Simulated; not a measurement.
We consider MgS (F-43m, No. 216, 2 atoms in the cell; start mp-13032; metastable phase), described by PBE0 form with 20 % exact exchange (PAW).

Settings: plane-wave cutoff 460 eV, 8×8×8 k mesh, Fermi–Dirac smearing 0.01 eV, scalar-relativistic PAW data made under PBE.

The cell is the one relaxed with PBEsol. Conventional cell: a = 5.6518 Å, b = 5.6518 Å, c = 5.6518 Å, α = 90.00°, β = 90.00°, γ = 90.00°.

```yaml
crystal:
  lattice:
    - [0.00000, 2.82589, 2.82589]
    - [2.82589, 0.00000, 2.82589]
    - [2.82589, 2.82589, 0.00000]
  atoms:
    - { symbol: Mg, position: [0.00000, 0.00000, 0.00000] }
    - { symbol: S, position: [0.25000, 0.25000, 0.25000] }
```

Task: List the 5 lowest band energies at Γ above −25 eV (eV, relative to the valence band maximum), grouping those that round alike.

Result: At Γ: -12.26, 0.00 (×3), 4.88.

Note: the run warned that its exchange threshold was loose for the stress; cell and atoms aren't relaxed at this level (pressure 0.5 GPa).

A start named mp-… is a Materials Project structure, which need not be a measured phase.
